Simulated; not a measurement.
Surface: monolayer graphene, 5x5 cell, one far atom fixed; cell 12.3 x 12.3 Å at 60°; in-plane lattice constant set by hand. All values below come from PBE-D3(BJ) (plane waves to 420 eV, PAW). Sampling: 3x3x1 k points. The slab states were run without spin polarisation, although a methyl still far from its carbon, and H and CH3 on the same sublattice of graphene, should leave unpaired electrons. The barrier and the modes at the top are thus those of a spin-unpolarised state, and a spin-polarised run may give a clearly lower barrier and other modes. Results hold for this cell, coverage and mesh. Barriers come from a climbing-image nudged elastic band between relaxed ends, or a saddle search from its top (force threshold 0.05 eV/Å), without zero-point or thermal terms. The ends were relaxed from one prepared geometry each.

Elementary step: CH4 dissociates at its C-H bond, C on C and H on C (ending with C(15)-H(a3), C(25)-C(a0)).

Top of the path, atoms near the reaction:

```
atom    x (Å)  y (Å)  z (Å)
-----  ------  -----  -----
C(5)    3.708  4.947  1.151
C(6)    3.708  6.382  1.158
C(7)    4.952  7.098  1.153
C(13)   4.934  2.826  1.144
C(14)   4.913  4.228  1.242
C(15)   6.170  4.956  1.610
C(16)   6.176  6.413  1.251
C(17)   7.403  7.101  1.175
C(22)   6.174  2.107  1.145
C(23)   7.415  2.832  1.154
C(24)   7.429  4.224  1.264
C(25)   8.650  4.945  1.323
C(26)   8.645  6.395  1.228
C(27)   9.868  7.095  1.127
C(32)   8.647  2.108  1.081
C(33)   9.879  2.821  1.067
C(34)   9.886  4.236  1.125
C(35)  11.110  4.954  1.077
C(36)  11.108  6.379  1.099
C(a0)   8.891  5.237  3.628
H(a1)   8.775  4.179  3.852
H(a2)   8.091  5.908  3.932
H(a3)   6.163  4.967  2.737
H(a4)   9.900  5.641  3.616
```

A partial Hessian moves only the atoms 14, 15, 16, 24, 25, 26, a0, a3; the rest stay at rest.

Problem. What modes does it give at the top, and is this a first-order saddle within these atoms?

Solution. 166i, 310, 402, 489, 504, 569, 661, 730, 739, 807, 988, 1113, 1117, 1127, 1145, 1152, 1180, 1199, 1248, 1307, 1323, 1368, 1421, 2663 cm^-1. One clearly imaginary mode, so it is.

Problem. At the start the same atoms give 278, 400, 556, 565, 679, 693, 694, 765, 779, 832, 895, 900, 1036, 1126, 1181, 1193, 1196, 1241, 1258, 1369, 1412, 1465, 1484, 3054 cm^-1. What is the zero-point correction to the barrier, and the harmonic (Vineyard) prefactor?

Solution. Zero-point correction -0.09 eV, half the sum of the real modes at the top less that at the start, which turns the barrier of 4.30 eV into 4.21 eV. Prefactor about 4e+13 per second, the product of the start's frequencies over that of the top's real ones, within this small set of atoms; it goes with the uncorrected barrier, not with the corrected one.
